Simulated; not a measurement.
# BN, response to strain

The reference is BN in the h-BN type structure (space group P6_3/mmc, No. 194; layered, stacked along the Cartesian z axis).

```
CELL_PARAMETERS angstrom
      2.50045     0.00000     0.00000
     -1.25023     2.16545     0.00000
      0.00000     0.00000     6.41121
ATOMIC_POSITIONS crystal
  B  0.33333 0.66667 0.25000
  B  0.66667 0.33333 0.75000
  N  0.33333 0.66667 0.75000
  N  0.66667 0.33333 0.25000
```

Cartesian axes are those of the cell as printed.

Strains are applied to the cell and any free atomic positions relax; under biaxial strain the out-of-plane vector relaxes too.

Computed with PBEsol-D3(BJ), PAW, 420 eV (scalar-relativistic without spin-orbit coupling).

Notes on the quantities. pressure: mean of the normal stresses, compression positive.

| variant | gap character | smallest direct gap | pressure |
|---|---|---|---|
| base | indirect, k = (0.267, 1/3, 0) in the run's primitive reciprocal basis → M | 4.49 eV | 0.00 GPa |
| biaxial strain −4.27 %, plane normal [001], relaxed out of plane | indirect, k = (0.267, -0.400, 0) in the run's primitive reciprocal basis → M | 4.83 eV | 40.11 GPa |
| biaxial strain −1.83 %, plane normal [001], relaxed out of plane | indirect, k = (0.267, -0.400, 0) in the run's primitive reciprocal basis → M | 4.63 eV | 15.06 GPa |
| biaxial strain +3.26 %, plane normal [001], relaxed out of plane | indirect, K–Γ (14 % along) → M | 4.23 eV | -21.01 GPa |
| isotropic strain −2.61 % | – | 4.59 eV | 23.37 GPa |
| isotropic strain +0.88 % | indirect, k = (0.267, 1/3, 0) in the run's primitive reciprocal basis → M | 4.45 eV | -6.39 GPa |
| isotropic strain +1.17 % | indirect, k = (0.267, 1/3, 0) in the run's primitive reciprocal basis → M | 4.44 eV | -8.35 GPa |
| uniaxial strain ε_xx = +0.98 % | indirect, k = (0.267, 1/3, 0) in the run's primitive reciprocal basis → S | 4.42 eV | -3.59 GPa |
| uniaxial strain ε_yy = −3.15 % | indirect, k = (0.267, 1/3, 0) in the run's primitive reciprocal basis → S | 4.53 eV | 12.93 GPa |
| tensor shear ε_yz = +2.04 % | indirect, D → Y₂ | 4.37 eV | -0.07 GPa |

Whether these cells are dynamically stable was not tested. k-point labels follow each cell's own Brillouin zone. Points given as k = (…) are points of the k-mesh. In the biaxially strained runs the second in-plane cell vector is the sum of the two in-plane vectors, so k = (0.267, -0.400, 0) there is the same point as k = (0.267, 1/3, 0) in the base cell: under biaxial compression the valence-band maximum has not moved on this mesh, while at +3.26 % it lies on the line K–Γ.
